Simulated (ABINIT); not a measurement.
σyy against uniaxial strain in zinc-blende AlN (space group 216): C12 (ABINIT, PBEsol)

```
CELL_PARAMETERS angstrom
      0.00000     2.18838     2.18838
      2.15556     0.00000     2.18838
      2.15556     2.18838     0.00000
ATOMIC_POSITIONS crystal
  Al 0.00000 0.00000 0.00000
  N  0.75000 0.75000 0.75000
```

Level of theory: PBEsol, norm-conserving pseudopotentials (PseudoDojo nc-sr-04 PBEsol standard) (plane waves; ABINIT). Settings: pseudos = [Al.upf, N.upf]; ecut = 55 Ha; occopt = 3; tsmear = 0.01 eV; ngkpt = 14 14 14; nshiftk = 1; shiftk = 0 0 0; potentials = PseudoDojo nc-sr-04 PBEsol standard; nband = 9; kptopt = 1; nstep = 60; tolvrs = 1e-10. The cell above is the first row's. The rows stretch one cube axis (x) by the strain ε and hold the other two. Stress is positive in tension. In all rows fractional positions and the k mesh are held.

| ε (%) | σyy (GPa) |
|---|---|
| -1.5 | -2.47 |
| -1.0 | -1.61 |
| -0.5 | -0.78 |
| 0.0 | 0.02 |
| 0.5 | 0.79 |
| 1.0 | 1.54 |
| 1.5 | 2.26 |
| 2.0 | ? |

### Question
Fit σyy against ε with a parabola, and predict the withheld value at ε = 2.0.

### Answer
Least squares gives σyy = 0.020 + 1.5757·ε - 0.0552·ε². Residuals (row less fit): -0.002, 0.001, 0.002, 0.000, -0.004, -0.001, 0.001; standard error 0.003 (degrees of freedom: 4). The slope at ε = 0, 1.5757 GPa per cent, gives C12 ≈ 100 × 1.5757 = 158 GPa, for the static lattice. At the withheld row, σyy = 0.020 + 1.5757 × 2.0 - 0.0552 × 2.0² = 2.951 GPa. The calculation gives 2.95 GPa, which the fit meets to the printed digits. The row lies outside the fitted rows, so this is an extrapolation.

Carrying the step between the two nearest rows on in a straight line would have given 2.98, off by 0.03; series whose last step already gives the withheld value aren't shown. The reference cell has the volume at which an earlier scan in this program and functional put its minimum by a fit. This is a metastable polymorph. The runs keep the symmetry of the cell, so they don't test it for distortions. The unstrained cell stands at a pressure of -0.02 GPa, and the constants belong to that pressure. By symmetry this strain leaves no force on the atoms; the largest in the rows is 0.000 eV/Å. Cutoffs and mesh are single choices, not tested for convergence of this quantity. Series with a scatter that would blur these digits, or in which a gap closes, are not shown. Strain series were run only where this level's volume lies within 10 % of a first guess from the measured size.
